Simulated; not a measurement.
## C on the 1x1 (110) surface of bcc W, one in a 2x1 cell, started at the site 'bridge W-W (span 3.2 Å)'

Method: PBE (plane waves to 420 eV, PAW).

Model: 9-atom slab, 6.6 Å thick at the start under the adsorbate (thin: gaps and levels are the slab's own), 6x12x1 mesh, Fermi-Dirac 0.1 eV, dipole correction, 4 atoms held, the rest relaxed; start symmetry kept, larger cells not searched; no spin, no spin-orbit, no U, no dispersion correction. At the end it is bonded to 4 W, two of them closer than the other two. In PBE it is, or lies within 0.03 eV of, the lowest of the starts that converged.

```
Item                                                                                                                   Result
--------------------------------------------------------------------------------------  -------------------------------------
adsorption energy against an atom of graphite                                                                         521 meV
work function of the top face                                                                                         5.90 eV
change of the work function                                                                                           1.08 eV
change of the step from the bottom to the top vacuum level, against the clean slab                                    1.13 eV
energy released by relaxation                                                                                         2.16 eV
height of the binding atom over the mean of the host atoms within 0.3 Å of the top one                                1.148 Å
nearest host atoms of the binding atom                                                               W at 1.98 Å, W at 1.98 Å
largest move of a host atom                                                                                            0.08 Å
cost                                                                                              very roughly 4 core-minutes
```

A negative adsorption energy means that the adsorbate is more stable on the surface than in its reference.
